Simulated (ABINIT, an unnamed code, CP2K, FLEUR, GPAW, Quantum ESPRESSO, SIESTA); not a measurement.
**One structure in several programs: GeO2 (P4_2/mnm, 6 atoms in the cell)**

Self-consistent single point.

```
GeO2
1.0
    4.38948     0.00000     0.00000
    0.00000     4.38948     0.00000
    0.00000     0.00000     2.86155
Ge O
2 4
Direct
  0.50000   0.50000   0.50000
  0.00000   0.00000   0.00000
  0.69423   0.69423   0.00000
  0.30577   0.30577   0.00000
  0.80577   0.19423   0.50000
  0.19423   0.80577   0.50000
```

All programs got the same cell, k-point mesh and kind of occupations (in the unnamed code's words: kpoints.mp_grid.grid = 7 7 10; scf.occupations.method = fermi_dirac; scf.occupations.width = 0.05 eV); potentials, basis and cutoffs are each program's usual ones.

```json
[
 {"code": "SIESTA", "model": "GGA PBE, numerical atomic orbitals DZP, PseudoDojo PBE standard norm-conserving potentials (rewritten from UPF to PSML)", "pressure (GPa)": "23.82", "largest force (eV/Å)": "0.203", "gap on the mesh (eV)": "1.620", "k-points": "249", "cutoff": "grid 350 Ry"},
 {"code": "ABINIT", "model": "PBE, norm-conserving pseudopotentials (PseudoDojo nc-sr-05 PBE standard)", "pressure (GPa)": "13.76", "largest force (eV/Å)": "0.102", "gap on the mesh (eV)": "1.973", "k-points": "60", "cutoff": "42 Ha"},
 {"code": "FLEUR", "model": "PBE, all-electron FLAPW (FLEUR), scalar-relativistic valence", "pressure (GPa)": "–", "largest force (eV/Å)": "0.109", "gap on the mesh (eV)": "1.895", "k-points": "60", "cutoff": "Kmax 4.7 1/bohr"},
 {"code": "Quantum ESPRESSO", "model": "PBE, GBRV 1.5 ultrasoft (PBE) pseudopotentials", "pressure (GPa)": "14.31", "largest force (eV/Å)": "0.121", "gap on the mesh (eV)": "2.003", "k-points": "60", "cutoff": "50 Ry"},
 {"code": "unnamed code", "model": "PBE, PAW files", "pressure (GPa)": "13.94", "largest force (eV/Å)": "0.120", "gap on the mesh (eV)": "1.966", "k-points": "60", "cutoff": "default"},
 {"code": "CP2K", "model": "PBE, GPW, DZVP-MOLOPT-SR-GTH basis, GTH-PBE potentials (GTH_POTENTIALS)", "pressure (GPa)": "17.16", "largest force (eV/Å)": "0.169", "gap on the mesh (eV)": "1.824", "k-points": "246", "cutoff": "grid 450 Ry"},
 {"code": "GPAW", "model": "PBE, GPAW PAW datasets PBE (gpaw-data 1.0.1)", "pressure (GPa)": "–", "largest force (eV/Å)": "0.181", "gap on the mesh (eV)": "1.931", "k-points": "60", "cutoff": "950 eV"}
]
```

A dash marks a value that a program does not give, or that is left out as unsure.

Gaps are read on the mesh.

The spread over the programs that give each value: pressure within 10.06 GPa; largest force within 0.101 eV/Å; gap on the mesh within 0.383 eV.

The starting cell comes from a database of computed structures (which also holds hypothetical and non-ambient phases and stackings), without a prior relaxation at this level. Its lattice was rescaled by a random factor within 2.5 % of one. On the unnamed code's run: In the base run, with a pressure of about 15 GPa the cell is away from its equilibrium volume at this level.

Q: Why do the programs differ, and what cannot be compared?

A: Differences of this kind can come from the potentials, where these differ, and from what each basis and cutoff leave unconverged. The valence holds different numbers of electrons (SIESTA 52, ABINIT 52, FLEUR 52, Quantum ESPRESSO 52, the unnamed code 52, CP2K 32, GPAW 32). The zero of total energies and Fermi levels follows the potentials and each program's conventions, so they are not compared here. SIESTA and CP2K use small atom-centred bases, whose incompleteness enters pressures, forces and empty levels differently from a plane-wave cutoff. FLEUR treats all electrons, but the usual bases taken here (sphere radii, linearisation, local orbitals, empty states) were not tested for convergence, so the values are no reference for the others. The unnamed code's pressure is given at a fixed set of plane waves, as the other plane-wave codes print theirs; with its correction for the finite basis it is 14.56 GPa (the shift of 0.62 GPa shows how far the cutoff is from converged). The pressure of GPAW is left out: its cutoff lies under the one at which its stress was checked. The programs reduce the same mesh by symmetry to different extents, which changes the work and not the result. In the pressure, SIESTA (by 9.88) and CP2K (by 3.22) lie more than 1 GPa from the median of the plane-wave programs. In the gap, SIESTA (by 0.349) and CP2K (by 0.145) lie more than 0.12 eV from the median of the plane-wave programs. In the force vectors, SIESTA (by 0.082) lies more than 0.08 eV/Å from the median of the plane-wave programs.

Keys are those of the unnamed code.
